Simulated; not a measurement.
A structure of Sn 3C with extrinsic stacking, 10 layers off equilibrium:

```
CELL_PARAMETERS angstrom
      4.70726     0.00000     0.00000
     -2.35363     4.07661     0.00000
      0.00000     0.00000    38.43461
ATOMIC_POSITIONS crystal
  Sn 0.00000 0.00000 0.00000
  Sn 0.00000 0.00000 0.07500
  Sn 0.33333 0.66667 0.10000
  Sn 0.33333 0.66667 0.17500
  Sn 0.66667 0.33333 0.20000
  Sn 0.66667 0.33333 0.27500
  Sn 0.00000 0.00000 0.30000
  Sn 0.00000 0.00000 0.37500
  Sn 0.33333 0.66667 0.40000
  Sn 0.33333 0.66667 0.47500
  Sn 0.66667 0.33333 0.50000
  Sn 0.66667 0.33333 0.57500
  Sn 0.00000 0.00000 0.60000
  Sn 0.00000 0.00000 0.67500
  Sn 0.33333 0.66667 0.70000
  Sn 0.33333 0.66667 0.77500
  Sn 0.66667 0.33333 0.80000
  Sn 0.66667 0.33333 0.87500
  Sn 0.33333 0.66667 0.90000
  Sn 0.33333 0.66667 0.97500
```

The numbers are results of PBE (plane waves to 420 eV, PAW), not measurements. Scalar-relativistic, without spin–orbit coupling. Its k-point mesh 12×12×2, Fermi–Dirac width 0.01 eV.

### Question
What forces act on the atoms (eV/Å, in the order given), and what is the pressure?

### Answer
| atom | Fx | Fy | Fz |
|---|---|---|---|
| Sn1 | 0.000 | 0.000 | -0.085 |
| Sn2 | 0.000 | 0.000 | 0.082 |
| Sn3 | 0.000 | 0.000 | 0.026 |
| Sn4 | 0.000 | 0.000 | -0.013 |
| Sn5 | 0.000 | 0.000 | -0.003 |
| Sn6 | 0.000 | 0.000 | 0.002 |
| Sn7 | 0.000 | 0.000 | -0.003 |
| Sn8 | 0.000 | 0.000 | 0.004 |
| Sn9 | 0.000 | 0.000 | -0.005 |
| Sn10 | 0.000 | 0.000 | 0.005 |
| Sn11 | 0.000 | 0.000 | -0.004 |
| Sn12 | 0.000 | 0.000 | 0.003 |
| Sn13 | 0.000 | 0.000 | -0.002 |
| Sn14 | 0.000 | 0.000 | 0.003 |
| Sn15 | 0.000 | 0.000 | 0.013 |
| Sn16 | 0.000 | 0.000 | -0.026 |
| Sn17 | 0.000 | 0.000 | -0.082 |
| Sn18 | 0.000 | 0.000 | 0.085 |
| Sn19 | 0.000 | 0.000 | 0.045 |
| Sn20 | 0.000 | 0.000 | -0.045 |

Pressure: -0.08 GPa.
